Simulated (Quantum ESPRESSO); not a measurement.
# A series of runs on FeO (P1, 2 atoms in the cell)

```
CELL_PARAMETERS angstrom
      2.63075    -1.51670     0.00000
      2.63075     1.51670     0.00000
     -1.73987     0.00000     2.51748
ATOMIC_POSITIONS crystal
  Fe 0.00948 0.99076 0.00714
  O  0.49052 0.50924 0.49286
```
Moments meant for the start (each program seeds them in its own way; μB, in the order of the atoms Fe O): 4.0 0.0.

Base run A: PBEsol, GBRV 1.5 ultrasoft (PBESOL) pseudopotentials run with Quantum ESPRESSO, self-consistent single point.

Its settings: ecutwfc = 50 Ry; ecutrho = 400 Ry; occupations = smearing; smearing = fd; degauss = 0.0073499 Ry; nspin = 2; potentials = {Fe: fe_pbesol_v1.5.uspp.F.UPF, O: o_pbesol_v1.2.uspp.F.UPF}; K_POINTS = automatic 7 7 7 0 0 0; conv_thr = 1e-10 Ry; mixing_beta = 0.3.

The starting cell comes from a database of published, mostly measured structures (it also holds non-ambient and calculated ones), without a prior relaxation at this level. Its atoms were displaced at random from the sites of space group no. 12. With one Fe in the cell, the magnetic runs are ferromagnetic; the antiferromagnetic order of real FeO needs a larger cell and was not tried. Runs B to H hold the cell's total moment fixed at tot_magnetization (μB); run A leaves it free. In the base run, with a pressure of about -9 GPa the cell is away from its equilibrium volume at this level.

ΔF is the free energy per atom less that of run A. 

```json
[
 {"run": "A", "tot_magnetization": "default", "ΔF (meV/atom)": "0.00", "pressure (GPa)": "-8.59", "largest force (eV/Å)": "0.174", "size of the net moment (μB/atom)": "2.00"},
 {"run": "B", "tot_magnetization": "0", "ΔF (meV/atom)": "724.9", "pressure (GPa)": "-33.06", "largest force (eV/Å)": "0.278", "size of the net moment (μB/atom)": "0.00"},
 {"run": "C", "tot_magnetization": "1", "ΔF (meV/atom)": "641.3", "pressure (GPa)": "-32.00", "largest force (eV/Å)": "0.200", "size of the net moment (μB/atom)": "0.50"},
 {"run": "D", "tot_magnetization": "2", "ΔF (meV/atom)": "430.1", "pressure (GPa)": "-27.24", "largest force (eV/Å)": "0.060", "size of the net moment (μB/atom)": "1.00"},
 {"run": "E", "tot_magnetization": "3", "ΔF (meV/atom)": "184.1", "pressure (GPa)": "-19.50", "largest force (eV/Å)": "0.141", "size of the net moment (μB/atom)": "1.50"},
 {"run": "F", "tot_magnetization": "4", "ΔF (meV/atom)": "0.04", "pressure (GPa)": "-8.64", "largest force (eV/Å)": "0.174", "size of the net moment (μB/atom)": "2.00"},
 {"run": "G", "tot_magnetization": "5", "ΔF (meV/atom)": "1028.2", "pressure (GPa)": "14.88", "largest force (eV/Å)": "0.174", "size of the net moment (μB/atom)": "2.50"},
 {"run": "H", "tot_magnetization": "6", "ΔF (meV/atom)": "2803.2", "pressure (GPa)": "47.91", "largest force (eV/Å)": "0.118", "size of the net moment (μB/atom)": "3.00"}
]
```

Lowest: runs A, F, 184 meV/atom below the next (run E). Site moments there: Fe 3.41, O 0.32 μB. States that were not tried could lie lower.

Run B is non-magnetic because its total moment was held at zero, not because the moment collapsed by itself.
